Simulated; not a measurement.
NH3 on the 1x1 (0001) surface of hcp Ti, one in a 2x2 cell, started at the site 'hollow Ti-Ti-Ti'

Method: PBE (plane waves to 420 eV, PAW).

Slab: 20 atoms, 6.8 Å thick at the start under the adsorbate (thin: gaps and levels are the slab's own); k 6x6x1, smearing 0.1 eV, dipole-corrected; 8 atoms held, the rest relaxed; start symmetry kept, larger cells not searched; no spin, no spin-orbit, no U, no dispersion correction. At the end it is bonded to 3 Ti. In PBE this state lies 0.12 eV over the lowest of the starts that converged ('top Ti').

```
Item                                                                                                                      Result
--------------------------------------------------------------------------------------  ----------------------------------------
adsorption energy against NH3(g)                                                                                        -0.74 eV
work function of the top face                                                                                            2.94 eV
change of the work function                                                                                             -1.46 eV
change of the step from the bottom to the top vacuum level, against the clean slab                                      -1.45 eV
energy released by relaxation                                                                                            0.23 eV
height of the binding atom over the mean of the host atoms within 0.3 Å of the top one                                   1.933 Å
nearest host atoms of the binding atom                                                  Ti at 2.61 Å, Ti at 2.61 Å, Ti at 2.61 Å
largest move of a host atom                                                                                               0.07 Å
cost                                                                                                      roughly 9 core-minutes
```

A negative adsorption energy means that the adsorbate is more stable on the surface than in its reference.
